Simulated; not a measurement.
# What biaxial strain −0.50 %, plane normal [001], relaxed out of plane does to CdS

Start from CdS in the zinc blende structure (space group F-43m, No. 216; a = 5.9267 Å). Axes: x, y, z lie along the cube axes.

Modification: biaxial strain −0.50 %, plane normal [001], relaxed out of plane (Cartesian); in-plane vectors clamped, the third vector and the atoms free.

The values are results of an electronic-structure code, PBE, PAW, cutoff 420 eV, spin-orbit coupling left out, not measurements. Γ-centred 10×10×10 mesh, Fermi–Dirac width 0.05 eV.

```tsv
quantity	base	changed	shift
volume per atom	26.02 Å³	25.94 Å³	-0.08 Å³
shortest interatomic distance	2.566 Å	2.564 Å	-0.0025 Å
energy relative to the base (free energy F)	0 meV/atom	+0.2 meV/atom	+0.2 meV/atom
band gap	1.04 eV	1.04 eV	-0.005 eV
gap character	direct at Γ	direct at Γ	–
electron mass	0.12 mₑ (at Γ)	0.12 mₑ (at Γ)	–
valence-band top at Γ (three highest levels, from the VBM)	0.00, 0.00, 0.00 eV	0.00, 0.00, -0.04 eV	–
out-of-plane strain	–	+0.70 %	–
mean in-plane stress (compression positive)	–	+0.2 GPa	–
```

Final structure (turned so that z lies along the plane normal):

```
CELL_PARAMETERS angstrom
      4.16983     0.00000     0.00000
      0.00000     4.16983     0.00000
      2.08491    -2.08491     2.98407
ATOMIC_POSITIONS crystal
  Cd 0.00000 0.00000 0.00000
  S  0.75000 0.75000 0.50000
```

Cost of the whole job for the changed cell (relaxation, final SCF and bands): very roughly 40 core-seconds.

Masses are band curvatures over ±0.01 Å⁻¹ around the edge. No phonon test of stability was made. Labels are those of the standard path for the cell's own space group.
